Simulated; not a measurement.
# What two layers a cell, second turned by 180° and not shifted, start P6_3/mmc does to hypothetical CdI2 type CeO2

Take CeO$_{2}$ in the CdI2 type structure (space group P-3m1, No. 164; a = 3.5682 Å, c = 4.3317 Å; a hypothetical phase, not in the database extracts checked) as the base.

The change: the layers are restacked (two layers a cell, second turned by 180° and not shifted, start P6_3/mmc; a/√3 is a third of the long diagonal of a hexagonal layer's cell, and shifts in brackets are in units of the in-plane vectors) and relaxed.

Calculations: PBEsol-D3(BJ) (PAW, scalar-relativistic without spin-orbit coupling), earlier PAW set. Γ-centred 11×11×4 mesh, Fermi–Dirac width 0.05 eV, for the changed cell.

```tsv
quantity	base	changed	shift
volume per atom	15.92 Å³	18.27 Å³	+2.35 Å³
shortest interatomic distance	2.245 Å	2.244 Å	-0.001 Å
energy relative to the base (σ→0)	0 meV/atom	+31 meV/atom	+31 meV/atom
band gap	2.27 eV	2.38 eV	+0.11 eV
gap character (in this cell's own zone, which can be folded)	–	indirect, Γ–M (77 % along) → Γ	–
```

Final structure:

```
CELL_PARAMETERS angstrom
      3.56584     0.00000     0.00000
     -1.78292     3.08811     0.00000
      0.00000     0.00000     9.95612
ATOMIC_POSITIONS crystal
  O  0.66667 0.33333 0.41025
  Ce 0.00000 0.00000 0.50000
  O  0.33333 0.66667 0.58975
  O  0.33333 0.66667 0.91025
  Ce 0.00000 0.00000 0.00000
  O  0.66667 0.33333 0.08975
```

In the changed cell, oxygen sits directly above oxygen across the gap between layers, and symmetry kept the layers from sliding off this stacking in the relaxation. No phonon test of stability was made. Ce⁴⁺ has an empty 4f shell, so no magnetic moments are expected. All final runs are without spin polarisation. Labels are those of the standard path for the cell's own space group.
